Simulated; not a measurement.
Consider OsSi (space group P2_13, No. 198; a = 4.743 Å).

Computed with an electronic-structure code, PBEsol, PAW, cutoff 420 eV, no spin-orbit coupling.

Before the change:

```
Item                           Result
----------------------------  -------
Gap between the host's bands  0.50 eV
```

The change: hole doping at 7.0×10^21 cm⁻³ (0.747 per cell), with a uniform compensating background at fixed cell and a 300 K Fermi–Dirac width.

Question: Estimate the effect on the gap between the host's bands.

Answer: The gap between the host's bands drops by 0.04 eV to 0.46 eV.

Question: Predict the new Fermi level from band edge.

Answer: The Fermi level relative to the doped band's edge (positive inside the band; to 0.05 eV) is +0.25 eV.

Question: Estimate the effect on the largest internal atomic displacement.

Answer: The largest internal atomic displacement amounts to 0.024 Å.

Carriers are added with a uniform compensating background; total energy and stress of such cells depend on the potential's zero and are not compared; many-body gap narrowing is missing at this level. Spin-orbit coupling, missing from the scalar runs, can matter with Os. No phonon test of stability was made.
